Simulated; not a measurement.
Starting structure for S on the 1x1 (0001) surface of hcp Ti, one in a 2x1 cell, started at the site 'hollow Ti-Ti-Ti'.

```xyz
9
Lattice="5.8773 0.0000 0.0000 -1.4693 2.5449 0.0000 0.0000 0.0000 26.0000" Properties=species:S:1:pos:R:3 pbc="T T T"
Ti     1.4693     0.8483     9.6168
Ti     4.4080     0.8483     9.6168
Ti     0.0000     1.6966    11.7793
Ti     2.9386     1.6966    11.7793
Ti     1.4693     0.8483    14.2207
Ti     4.4080     0.8483    14.2207
Ti     0.0000     1.6966    16.3832
Ti     2.9386     1.6966    16.3832
S     -1.4693     2.5449    18.5032
```

Computed with PBE (plane waves to 420 eV, PAW).

Slab: 9 atoms, 6.8 Å thick at the start under the adsorbate (thin: gaps and levels are the slab's own); k 6x12x1, smearing 0.1 eV, dipole-corrected; 4 atoms held, the rest relaxed; start symmetry kept, larger cells not searched; no spin, no spin-orbit, no U, no dispersion correction. Held atoms (counted from 1): 1, 2, 3, 4.

### Question
Which atoms move most when this structure relaxes, how far, and what energy is gained?

### Answer
the energy falls by 0.76 eV. At the end it is bonded to 3 Ti. In PBE it is, or lies within 0.03 eV of, the lowest of the starts that converged. Moves over a fifth of the largest (Å, atoms counted from 1):

```json
[
 {"atom": "S9", "Δx": "-0.09", "Δy": "-0.05", "Δz": "-0.40"},
 {"atom": "Ti7", "Δx": "0.00", "Δy": "0.00", "Δz": "0.10"}
]
```

Path of the relaxation:

```csv
step,E − E_final (eV),largest force component (eV/Å)
1,0.765,2.489
2,0.151,1.458
3,0.038,0.772
4,0.011,0.220
5,0.000,0.022
6,0.000,0.022
```
